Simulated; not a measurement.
Worked example: self-consistent single point of SiO2 (P4_2/mnm, 6 atoms in the cell) in the unnamed code.

Computed with PBE0, default PAW files made with PBE (plane waves; the unnamed code).

```xyz
6
Lattice="4.2700 0.0000 0.0000 0.0000 4.2700 0.0000 0.0000 0.0000 2.7169" Properties=species:S:1:pos:R:3 pbc="T T T"
Si     2.1350     2.1350     1.3585
Si     0.0000     0.0000     0.0000
O      2.9598     2.9598     0.0000
O      1.3102     1.3102     0.0000
O      3.4452     0.8248     1.3585
O      0.8248     3.4452     1.3585
```

Reference input (self-consistent single point, DFT, PBE0, plane waves, default PAW files made with PBE): basis.ecutwfc = 30.9 Ry; kpoints.mp_grid.grid = 5 5 8; hamiltonian.xc = pbe0; hamiltonian.pseudopotentials = {kind: paw} (the program's default PAW files); scf.occupations.method = fixed. This run's input differs from it in these lines:

Unnamed-code input:
```diff
@@ -16,3 +16,3 @@
 kpoints:
-  mp_grid: { grid: [5, 5, 8] }
+  mp_grid: { grid: [4, 4, 6], shift: [0.5, 0.5, 0.5] }
 hamiltonian:
```

The program printed (abridged):

```
   [... inner SCF lines left out ...]
SCF 1 stopped early in 2 iterations: F = -3547.003466 eV  dr2 = 2.01e-4
Functional: x = 0.75 pbe(κ = 0.804, μ = 0.2195149727645171) + 0.25 exact, c = pbe(β = 0.06672455060314922)
Exchange kernel: α = 0.2500, full range, Wigner–Seitz truncation, v(0) = 9689.6839 eV·Å³, q-mesh 4×4×6, nearest image of the exchange supercell L = 16.30 Å, …
SCF 2 stopped early in 6 iterations: F = -3548.364733 eV  dr2 = 1.82e-6
hybrid outer 1: dexx = +1.486e-2 eV, tail = 2.20e-5 eV
Exchange kernel: α = 0.2500, full range, Wigner–Seitz truncation, v(0) = 9689.6839 eV·Å³, q-mesh 4×4×6, nearest image of the exchange supercell L = 16.30 Å, …
SCF 3 converged in 3 iterations: F = -3548.364811 eV  dr2 = 4.27e-9
hybrid outer 2: dexx = +3.231e-7 eV, tail = 1.56e-8 eV, Δε = 2.14e-3 eV (about 6.74e-5 eV left of the loop's levels), ΔF = 1.61e-3 eV/Å (tail 2.44e-4)
hybrid SCF converged: 2 outer / 9 inner (+2 warm-up), last move |dexx| = 3.23e-7 eV, tail = 1.56e-8 eV
Stability not checked (fock_operator)
Free energy (F): -3548.364811 eV
Frozen-core exchange: fock
Internal energy: -3548.364811 eV  (E = F + TS)
E sigma→0 (E₀):  -3548.364811 eV
Fermi energy:    7.560548 eV
--- Forces (eV/Å), atoms counted from 1 ---
  atom   1  Si    -0.00000000    -0.00000000     0.00000000
  atom   2  Si    -0.00000000     0.00000000     0.00000000
  atom   3  O     -0.24065925    -0.24065925     0.00000000
  atom   4  O      0.24065925     0.24065925     0.00000000
  atom   5  O      0.24065925    -0.24065925     0.00000000
  atom   6  O     -0.24065925     0.24065925     0.00000000
--- Stress (GPa, compression-positive) ---
      -17.145593       0.000000       0.000000
        0.000000     -17.145593       0.000000
        0.000000       0.000000     -21.824493
  P = ⅓ Tr σ = -18.7052 GPa (-187.052 kbar)
  The stress holds the Pulay correction. Without it, at fixed plane waves, as pw.x and ABINIT print it: P = -19.4123 GPa
```

The run converged, with 11 iterations in all over 3 SCF loops. Against the reference run the free energy is nearly the same (within 1 meV/atom), the pressure stays at -18.71 GPa, the largest force hardly changes (0.341 to 0.340 eV/Å) and the gap on the mesh goes from 7.392 to 8.502 eV.

The starting cell comes from a database of computed structures (which also holds hypothetical and non-ambient phases and stackings), without a prior relaxation at this level. Its lattice was rescaled by a random factor within 2.5 % of one. The unnamed code's pressure includes its estimate of the finite-basis (Pulay) stress. Without the estimate this run gives -19.41 GPa. Another mesh or the band path of this cell gives a smaller gap, so this value is not converged in the mesh.

Cost on one core of a shared machine: roughly 50 s.
